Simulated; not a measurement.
# CsSnI3, response to strain

Consider CsSnI₃ in the cubic perovskite structure (space group Pm-3m, No. 221).

```
CELL_PARAMETERS angstrom
      6.27131     0.00000     0.00000
      0.00000     6.27131     0.00000
      0.00000     0.00000     6.27131
ATOMIC_POSITIONS crystal
  Cs 0.00000 0.00000 0.00000
  Sn 0.50000 0.50000 0.50000
  I  0.50000 0.00000 0.50000
  I  0.00000 0.50000 0.50000
  I  0.50000 0.50000 0.00000
```

Strains are applied to the cell and any free atomic positions relax.

Method: PBE/PAW, without spin-orbit coupling.

Notes on the quantities. electron mass: degenerate bands, along [100]; energy relative to the base: free energy F.

```
case                       pressure                electron mass  energy relative to the base  band gap        hole mass
------------------------  ---------  ---------------------------  ---------------------------  --------  ---------------
base                       0.11 GPa  0.035, 0.75, 0.75 mₑ (at R)                   0 meV/atom   0.45 eV  0.048 mₑ (at R)
isotropic strain +0.60 %  -0.17 GPa  0.040, 0.76, 0.76 mₑ (at R)                +0.2 meV/atom   0.53 eV  0.056 mₑ (at R)
isotropic strain +1.20 %  -0.42 GPa  0.044, 0.78, 0.78 mₑ (at R)                +1.8 meV/atom   0.60 eV  0.065 mₑ (at R)
isotropic strain +1.80 %  -0.65 GPa  0.048, 0.80, 0.80 mₑ (at R)                +4.9 meV/atom   0.66 eV  0.073 mₑ (at R)
isotropic strain +2.40 %  -0.85 GPa  0.052, 0.82, 0.82 mₑ (at R)                +9.2 meV/atom   0.73 eV  0.082 mₑ (at R)
isotropic strain +3.00 %  -1.04 GPa  0.055, 0.83, 0.83 mₑ (at R)                 +15 meV/atom   0.79 eV  0.090 mₑ (at R)
```

Spin-orbit coupling, missing from the scalar runs, can matter with I. Effective masses come from finite differences of ±0.01 Å⁻¹. Whether these cells are dynamically stable was not tested. Many cubic perovskites are stable only at high temperature; tilts and polar distortions were not tested.
